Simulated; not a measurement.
Worked example: self-consistent single point of O2 (C2/m, 2 atoms in the cell) in the unnamed code.

Level of theory: LDA (PW92), default PAW files made with PBE (plane waves; the unnamed code), without spin polarisation. O2 molecules have a triplet ground state and the low-pressure α phase of solid oxygen, which has this symmetry, is antiferromagnetic, so both runs describe a non-magnetic state above the ground state, with partly filled π* bands that make it a metal.

The change in words: 1 x 1 x 1 supercell; scf.occupations.method: fixed → fermi_dirac; scf.occupations.width: default → 0.05 eV. Reference geometry:
```yaml
crystal:
  lattice:
    - [2.86566, -1.67073, 0.00000]
    - [2.86566, 1.67073, 0.00000]
    - [-2.40646, 0.00000, 3.66528]
  atoms:
    - { symbol: O, position: [0.02545, 0.02545, 0.15557] }
    - { symbol: O, position: [0.97455, 0.97455, 0.84443] }
```

Reference input (self-consistent single point, DFT, LDA (PW92), plane waves, default PAW files made with PBE): basis.ecutwfc = 420 eV; kpoints.mp_grid.grid = 9 9 7; hamiltonian.xc = lda; hamiltonian.pseudopotentials = {kind: paw} (the program's default PAW files); scf.occupations.method = fixed. This run's input differs from it in these lines:

Unnamed-code input:
```diff
@@ -16,3 +16,3 @@
 scf:
-  occupations: { method: fixed }
+  occupations: { method: fermi_dirac, width: 0.05 }
 output:
```

The program printed (abridged):

```
SCF iter   1: F=—  HF=-1104.162343 eV  |F-HF|=—  |Δ(HF+E_count)|=         —  Δρ=1.39e-2  dr2=5.61e-2  ethr=1.77e-3  ⟨swp⟩=5.1  Hψ=9244  notcnv=0
all-band conjugate gradients solve this SCF's bands
preconditioner: auto → LDOS
SCF iter   2: F=—  HF=-1104.149161 eV  |F-HF|=—  |Δ(HF+E_count)|=   1.32e-2  Δρ=1.55e-2  dr2=2.65e-2  ethr=4.67e-4  ⟨swp⟩=2.5  Hψ=3684  notcnv=0
SCF iter   3: F=—  HF=-1104.149640 eV  |F-HF|=—  |Δ(HF+E_count)|=   4.78e-4  Δρ=1.71e-2  dr2=2.78e-2  ethr=2.21e-4  ⟨swp⟩=1.6  Hψ=1689  notcnv=0
SCF iter   4: F=—  HF=-1104.144423 eV  |F-HF|=—  |Δ(HF+E_count)|=   5.22e-3  Δρ=1.59e-3  dr2=5.24e-4  ethr=2.21e-4  ⟨swp⟩=2.0  Hψ=1828  notcnv=0
SCF iter   5: F=—  HF=-1104.144498 eV  |F-HF|=—  |Δ(HF+E_count)|=   7.49e-5  Δρ=2.30e-4  dr2=7.85e-6  ethr=4.36e-6  ⟨swp⟩=2.6  Hψ=2503  notcnv=0
SCF iter   6: F=—  HF=-1104.144503 eV  |F-HF|=—  |Δ(HF+E_count)|=   4.70e-6  Δρ=3.18e-5  dr2=2.34e-7  ethr=6.54e-8  ⟨swp⟩=2.4  Hψ=2390  notcnv=0
SCF iter   7: F=-1104.144503 eV  HF=-1104.144503 eV  |F-HF|=7.40e-10  |Δ(HF+E_count)|=   2.27e-7  Δρ=9.31e-6  dr2=1.78e-8  ethr=8.33e-10  ⟨swp⟩=4.8  Hψ=7005  notcnv=0
SCF 1 converged in 7 iterations: F = -1104.144503 eV  dr2 = 1.78e-8
Free energy (F): -1104.144503 eV
Internal energy: -1104.091639 eV  (E = F + TS)
E sigma→0 (E₀):  -1104.118071 eV
Entropy (-TS):   -0.052864 eV (-26.432 meV/atom)
Fermi energy:    -0.921806 eV
--- Forces (eV/Å), atoms counted from 1 ---
  atom   1  O      0.83356881     0.00000000    -1.69217409
  atom   2  O     -0.83356881     0.00000000     1.69217409
--- Stress (GPa, compression-positive) ---
       -3.390246       0.000000       4.314917
        0.000000      -5.120741       0.000000
        4.314917       0.000000     -13.020436
  P = ⅓ Tr σ = -7.1771 GPa (-71.771 kbar)
  The stress holds the Pulay correction. Without it, at fixed plane waves, as pw.x and ABINIT print it: P = -8.1984 GPa
```

The run converged in 7 iterations. Against the reference run the free energy goes down by 25.1 meV/atom, the pressure stays near -7.18 GPa while the yy stress (positive for compression) goes from -5.57 to -5.12 GPa and the largest force goes from 1.919 to 1.886 eV/Å. The reference run fills six bands at every k-point although its bands overlap by 0.29 eV, so its filling is not the lowest one; fixed occupations don't suit a metallic state. The free energy of the smeared run also holds the entropy term of -26.4 meV/atom.

The starting cell comes from a database of computed structures (which also holds hypothetical and non-ambient phases and stackings), without a prior relaxation at this level. Its lattice was rescaled by up to half a per cent. With a pressure of about -7 GPa the cell is away from its equilibrium volume at this level. Forces in this geometry exceed 1 eV/Å. The unnamed code's pressure includes its estimate of the finite-basis (Pulay) stress. Without the estimate this run gives -8.20 GPa.
